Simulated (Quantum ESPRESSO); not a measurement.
Checking a run of Quantum ESPRESSO on SrMgH₄ (Cmc2_1, 12 atoms in the cell). The aim is a self-consistent single point with DFT, LDA (PZ), plane waves, GBRV 1.5 ultrasoft (LDA) pseudopotentials.

Input:

```fortran
&CONTROL
  calculation = 'scf'
  prefix = 'SrMgH4'
  outdir = './work'
  pseudo_dir = './'
  tprnfor = .true.
  tstress = .true.
/
&SYSTEM
  ibrav = 9
  A = 4.05094200
  B = 13.79229800
  C = 5.70727100
  nat = 12
  ntyp = 3
  ecutwfc = 20
  ecutrho = 100
  occupations = 'fixed'
  nbnd = 28
/
&ELECTRONS
  conv_thr = 1e-8
  mixing_beta = 0.4
/
ATOMIC_SPECIES
Sr    87.6200  sr_lda_v1.uspp.F.UPF
Mg    24.3050  mg_lda_v1.4.uspp.F.UPF
H      1.0080  h_lda_v1.4.uspp.F.UPF
ATOMIC_POSITIONS {crystal}
Sr   -0.15106000    0.84894000   -0.24536000
Sr   -0.84894000    0.15106000   -0.74536000
Mg   -0.41502000    0.58498000   -0.29142000
Mg   -0.58498000    0.41502000   -0.79142000
H    -0.33397000    0.66603000   -0.01466000
H    -0.66603000    0.33397000   -0.51466000
H    -0.29950000    0.70050000   -0.49167000
H    -0.70050000    0.29950000   -0.99167000
H    -0.07402000    0.92598000   -0.82240000
H    -0.92598000    0.07402000   -0.32240000
H    -0.53860000    0.46140000   -0.13349000
H    -0.46140000    0.53860000   -0.63349000
K_POINTS {automatic}
5 5 3  0 0 0
```

Log, with long lists cut:

```
     G-vector sticks info
     --------------------
     sticks:   dense  smooth     PW     G-vecs:    dense   smooth      PW
     Sum         797     627    215                18179    13001    2471

     bravais-lattice index     =            9
     lattice parameter (alat)  =       7.6552  a.u.
   [... lines left out ...]
         7        H      tau(   7) = (  -0.5000000   0.6826451  -0.6927016  )
         8        H      tau(   8) = (  -0.5000000  -0.6826451  -1.3971391  )
         9        H      tau(   9) = (  -0.5000000   1.4503400  -1.1586588  )
        10        H      tau(  10) = (  -0.5000000  -1.4503400  -0.4542213  )
        11        H      tau(  11) = (  -0.5000000  -0.1314220  -0.1880707  )
        12        H      tau(  12) = (  -0.5000000   0.1314220  -0.8925082  )

     number of k points=    18
                       cart. coord. in units 2pi/alat
        k(    1) = (   0.0000000   0.0000000   0.0000000), wk =   0.0266667
        k(    2) = (   0.0000000   0.0000000   0.2365954), wk =   0.0533333
        k(    3) = (  -0.2000000   0.0587421   0.0000000), wk =   0.1066667
   [... 15 lines left out ...]

     Dense  grid:    18179 G-vectors     FFT dimensions: (  45,  45,  36)

     Smooth grid:    13001 G-vectors     FFT dimensions: (  40,  40,  32)

     Initial potential from superposition of free atoms

     starting charge      47.3454, renormalised to      48.0000

     negative rho (up, down):  1.281E-01 0.000E+00
     Self-consistent Calculation

     iteration #  1     ecut=    20.00 Ry     beta= 0.40

     negative rho (up, down):  1.270E-01 0.000E+00

     total energy              =    -399.15875782 Ry
     estimated scf accuracy    <       1.06130735 Ry

     iteration #  2     ecut=    20.00 Ry     beta= 0.40

     negative rho (up, down):  1.274E-01 0.000E+00

     total energy              =    -399.12959224 Ry
     estimated scf accuracy    <       0.16417503 Ry

     iteration #  3     ecut=    20.00 Ry     beta= 0.40

     negative rho (up, down):  1.283E-01 0.000E+00

     total energy              =    -399.16500485 Ry
     estimated scf accuracy    <       0.00283831 Ry

   [... 4 blocks of this kind left out ...]

     iteration #  8     ecut=    20.00 Ry     beta= 0.40

     negative rho (up, down):  1.289E-01 0.000E+00

     total energy              =    -399.16577189 Ry
     estimated scf accuracy    <       0.00000028 Ry

     iteration #  9     ecut=    20.00 Ry     beta= 0.40

     negative rho (up, down):  1.289E-01 0.000E+00
     End of self-consistent calculation

     highest occupied, lowest unoccupied level (ev):     3.4999    6.1064

!    total energy              =    -399.16577198 Ry
     estimated scf accuracy    <          5.4E-09 Ry

     convergence has been achieved in   9 iterations

     negative rho (up, down):  1.289E-01 0.000E+00

     Forces acting on atoms (cartesian axes, Ry/au):

     atom    1 type  1   force =     0.00000000   -0.00057407    0.00343546
     atom    2 type  1   force =     0.00000000    0.00057407    0.00343546
     atom    3 type  2   force =     0.00000000   -0.00018151    0.00036122
     atom    4 type  2   force =     0.00000000    0.00018151    0.00036122
     atom    5 type  3   force =     0.00000000   -0.00215676    0.00035536
   [... lines left out ...]
     Total force =     0.009055     Total SCF correction =     0.000091
   [... lines left out ...]

     negative rho (up, down):  1.289E-01 0.000E+00
          total   stress  (Ry/bohr**3)                   (kbar)     P=     -630.37
  -0.00430447  -0.00000000   0.00000000         -633.21       -0.00        0.00
   0.00000000  -0.00425809   0.00000000            0.00     -626.39        0.00
   0.00000000   0.00000000  -0.00429304            0.00        0.00     -631.53

   JOB DONE.
```

### Question
Is anything amiss in this input, and did it matter?

### Answer
The run is not sound. The fault is an energy in the wrong unit. A bare number is read in the key's own unit, and eV, Ry (13.6 eV) and Ha (27.2 eV) lie far apart, so the setting ends up far from the one that was meant. To fix it, convert the value to the unit that the key expects. The run converged in 9 iterations without an error; against the sound input the free energy goes up by 1.05 eV/atom, the pressure goes from -5.08 to -63.04 GPa, the largest force goes from 0.100 to 0.090 eV/Å and the gap on the mesh moves little (2.610 to 2.607 eV).

An input that runs soundly differs in these lines (not the only fix; some lines may just follow from the change or write a value another way):
```diff
-  ecutwfc = 20
-  ecutrho = 100
+  ecutwfc = 40
+  ecutrho = 200
```

With that input, the run converged in 10 iterations: free energy E − TS -5443.5309 eV; top of the valence band (on the code's own zero) 3.49 eV; gap on the k-point mesh 2.61 eV; pressure -5.08 GPa; largest force (vector length) 0.100 eV/Å (DFT, LDA (PZ), plane waves, GBRV 1.5 ultrasoft (LDA) pseudopotentials).

On the sound input: the starting cell comes from a database of computed structures (which also holds hypothetical and non-ambient phases and stackings), without a prior relaxation at this level. Its lattice was rescaled by a random factor within 2.5 % of one. With a pressure of about -5 GPa the cell is away from its equilibrium volume at this level.
